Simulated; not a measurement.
Unnamed-code run on YCuSi₂Ni (I-4m2, 5 atoms in the cell): self-consistent single point

Level of theory: LDA (PW92), PAW files made with PBE (plane waves; the unnamed code).

Input:

Unnamed-code input:
```yaml
# YCuSi2Ni
crystal:
  lattice:
    - [-2.03085100, 2.03085100, 5.00369800]
    - [2.03085100, -2.03085100, 5.00369800]
    - [2.03085100, 2.03085100, -5.00369800]
  atoms:
    - { symbol: Y, position: [0.00000000, 0.00000000, 0.00000000] }
    - { symbol: Si, position: [0.62208000, 0.62208000, 0.00000000] }
    - { symbol: Si, position: [0.37792000, 0.37792000, 0.00000000] }
    - { symbol: Cu, position: [0.25000000, 0.75000000, 0.50000000] }
    - { symbol: Ni, position: [0.75000000, 0.25000000, 0.50000000] }
basis:
  ecutwfc: 420.0 eV
kpoints:
  mp_grid: { grid: [9, 9, 9] }
hamiltonian:
  xc: lda
  pseudopotentials: { paw: { folder: ./paw }, kind: paw }
scf:
  occupations: { method: gaussian, width: 0.272 eV }
output:
  forces: true
  eigenvalues: true
  stress: true
```

The program printed (abridged):

```
WARN dft: RAYON_NUM_THREADS=1 ignored (pool sized by the plan → 1); use --threads N
basis.fft_grid_basis auto: the FFT boxes are laid along the combinations [[1, 0, 1], [0, 1, 1], [0, 0, 1]] of the cell's own vectors, 4.062, 4.062 and 5.769 Å …
Pseudopotentials: kind: paw
Pseudopotential: Y, paw, valence charge 11
Pseudopotential: Si, paw, valence charge 4
Pseudopotential: Cu, paw, valence charge 19
Pseudopotential: Ni, paw, valence charge 18
Crystal: 5 atoms, lattice volume = 82.548 Å³
Basis set: ecut = 420 eV, 1645 PW (Γ), FFT grids on a1+a3, a2+a3, a3
Bands: 34, of which v1, the nominal top of the filled ones, is band 28 counted from 1 (27 counted from 0)
Symmetry: 8 space group operations
Space group: I-4m2 (ITA 119), of the structure as read, at distance tolerance 4.4e-5 Å
k-points: 75 of 729 (time reversal used)
PAW frozen core: Y, regenerated for the run's functional, and the local potential with it
PAW frozen core: Si, regenerated for the run's functional, and the local potential with it
PAW frozen core: Cu, regenerated for the run's functional, and the local potential with it
PAW frozen core: Ni, regenerated for the run's functional, and the local potential with it
Initial density: superposition of atomic densities (chi_scale 0.1, normalization cell, long waves kept (reshape's long-wave potential 0.00 eV rms))
Initial wavefunctions: pseudopotential atomic-orbital guess
Eigensolver: davidson
Functional: x = slater, c = lda
SCF iter   1: F=—  HF=-17305.747050 eV  |F-HF|=—  |Δ(HF+E_count)|=         —  Δρ=5.70e-1  dr2=2.30e2  ethr=3.10e-3  ⟨swp⟩=5.6  Hψ=9785  notcnv=0
all-band conjugate gradients solve this SCF's bands
preconditioner: auto → Kerker (q_TF=auto, 2.557 Å⁻¹)
SCF iter   2: F=—  HF=-17298.738412 eV  |F-HF|=—  |Δ(HF+E_count)|=    7.01e0  Δρ=2.50e-1  dr2=4.92e1  ethr=3.10e-3  ⟨swp⟩=2.1  Hψ=5706  notcnv=0  defer=5
SCF iter   3: F=—  HF=-17296.397228 eV  |F-HF|=—  |Δ(HF+E_count)|=    2.34e0  Δρ=8.88e-2  dr2=8.02e0  ethr=3.10e-3  ⟨swp⟩=2.0  Hψ=4373  notcnv=0  defer=34
SCF iter   4: F=—  HF=-17295.831210 eV  |F-HF|=—  |Δ(HF+E_count)|=   5.66e-1  Δρ=4.77e-2  dr2=2.22e0  ethr=3.10e-3  ⟨swp⟩=2.1  Hψ=3561  notcnv=0  defer=50
SCF iter   5: F=—  HF=-17295.593305 eV  |F-HF|=—  |Δ(HF+E_count)|=   2.38e-1  Δρ=1.53e-2  dr2=3.09e-1  ethr=3.10e-3  ⟨swp⟩=2.0  Hψ=3666  notcnv=0  defer=64
SCF iter   6: F=—  HF=-17295.529605 eV  |F-HF|=—  |Δ(HF+E_count)|=   6.37e-2  Δρ=3.73e-3  dr2=1.22e-2  ethr=5.52e-4  ⟨swp⟩=1.5  Hψ=3181  notcnv=0  defer=64
SCF iter   7: F=—  HF=-17295.530310 eV  |F-HF|=—  |Δ(HF+E_count)|=   7.05e-4  Δρ=1.37e-3  dr2=1.36e-3  ethr=2.18e-5  ⟨swp⟩=2.2  Hψ=3720  notcnv=0  defer=69
SCF iter   8: F=—  HF=-17295.530110 eV  |F-HF|=—  |Δ(HF+E_count)|=   1.99e-4  Δρ=4.23e-4  dr2=2.00e-4  ethr=2.43e-6  ⟨swp⟩=2.1  Hψ=3187  notcnv=0  defer=69
SCF iter   9: F=—  HF=-17295.530082 eV  |F-HF|=—  |Δ(HF+E_count)|=   2.82e-5  Δρ=1.58e-4  dr2=2.20e-5  ethr=3.57e-7  ⟨swp⟩=2.0  Hψ=3494  notcnv=0  defer=69
SCF iter  10: F=—  HF=-17295.530091 eV  |F-HF|=—  |Δ(HF+E_count)|=   9.32e-6  Δρ=7.23e-5  dr2=4.06e-6  ethr=3.94e-8  ⟨swp⟩=1.3  Hψ=2732  notcnv=0  defer=68
SCF iter  11: F=—  HF=-17295.530091 eV  |F-HF|=—  |Δ(HF+E_count)|=   6.09e-7  Δρ=3.19e-5  dr2=7.59e-7  ethr=7.25e-9  ⟨swp⟩=1.0  Hψ=2474  notcnv=0  defer=68
SCF iter  12: F=-17295.530091 eV  HF=-17295.530091 eV  |F-HF|=6.26e-8  |Δ(HF+E_count)|=   1.01e-7  Δρ=1.10e-5  dr2=7.09e-8  ethr=1.79e-10  ⟨swp⟩=9.1  Hψ=12608  notcnv=0
SCF 1 converged in 12 iterations: F = -17295.530091 eV  dr2 = 7.09e-8
SCF converged after 12 iterations
Free energy (F): -17295.530091 eV
Harris-Foulkes:  -17295.530091 eV  (|F-HF|=6.26e-8)
Internal energy: -17295.452590 eV  (E = F + TS)
E sigma→0 (E₀):  -17295.491340 eV
Entropy (-TS):   -0.077501 eV (-15.500 meV/atom)
Fermi energy:    11.588080 eV
--- Per-component energies (eV) ---
  E_band       = -907.236594
  E_kinetic    = 1000.589058
  E_local      = -10942.549035  (includes V_loc(G=0)·N_el)
  E_nonlocal   = 852.141126
  E_hartree    = 5051.010580
  E_xc         = -471.313584
  E_vxc        = -537.618233  (∫ρ·V_xc dr)
  E_paw        = -7017.399221  (= ΣΔE_a)
  E_vpaw       = -1381.846520  (= ΣTr[D̂ρ^β])
  E_aug_tail   = 0.001777  (compensation charges beyond the density's cutoff)
  E_ewald      = -5769.315319
  E_core_change = 1.382029  (= ΣΔE_core)
  E_smearing   = -0.077501  (= −TS)
  E_closure    = 0.000000  (closes the sum)
  Σ components = -17295.530091   (vs F -17295.530091, Δ=0.00e0)
--- Forces (eV/Å), atoms counted from 1 ---
  atom   1  Y      0.00000000     0.00000000    -0.00000000
  atom   2  Si    -0.00000000     0.00000000     0.42213084
  atom   3  Si     0.00000000     0.00000000    -0.42213084
  atom   4  Cu     0.00000000     0.00000000     0.00000000
  atom   5  Ni    -0.00000000     0.00000000     0.00000000
  max |Σ_I F_I| component: 4.77e-17 eV/Å
--- Stress (GPa, compression-positive) ---
      -14.716857       0.000000       0.000000
        0.000000     -14.716857       0.000000
        0.000000       0.000000     -14.995695
  P = ⅓ Tr σ = -14.8098 GPa (-148.098 kbar)
  The stress holds the Pulay correction. Without it, at fixed plane waves, as pw.x and ABINIT print it: P = -14.8378 GPa
--- Band table (eV; the first three rows and the last of 75) ---
  k-point 0: bands = ["-100.7852", "-90.5932", "-58.6156", "-58.5790", "-58.5790", "-51.4528", "-51.4121", "-51.4121", "-30.7544", "-10.8098", "-10.7620", "-10.7620", "0.9833", "5.0644", "6.0545", "7.6588", "7.6588", "7.9525", "8.3309", "8.5293", [...]
  k-point 1: bands = ["-100.7852", "-90.5932", "-58.6155", "-58.5790", "-58.5790", "-51.4528", "-51.4122", "-51.4122", "-30.7533", "-10.8071", "-10.7758", "-10.7728", "1.1910", "5.0223", "6.2163", "7.5152", "7.6738", "7.9505", "8.3396", "8.4796", [...]
  k-point 2: bands = ["-100.7852", "-90.5932", "-58.6155", "-58.5790", "-58.5790", "-51.4528", "-51.4122", "-51.4122", "-30.7505", "-10.8075", "-10.8005", "-10.7999", "1.7384", "4.9563", "6.4283", "7.3240", "7.6365", "7.7280", "8.2705", "8.4230", [...]
  k-point 74: bands = ["-100.7852", "-90.5932", "-58.6155", "-58.5790", "-58.5789", "-51.4528", "-51.4122", "-51.4121", "-30.7537", "-10.8190", "-10.7760", "-10.7607", "2.3437", "2.5159", "7.0248", "7.6266", "7.6537", "7.9182", "7.9691", "8.7917", [...]
```

The run converged in 12 iterations.

The starting cell comes from a database of computed structures (which also holds hypothetical and non-ambient phases and stackings), without a prior relaxation at this level. Its lattice was rescaled by a random factor within 2.5 % of one. Spin polarisation is off. With a pressure of about -15 GPa the cell is away from its equilibrium volume at this level. The unnamed code's pressure includes its estimate of the finite-basis (Pulay) stress.
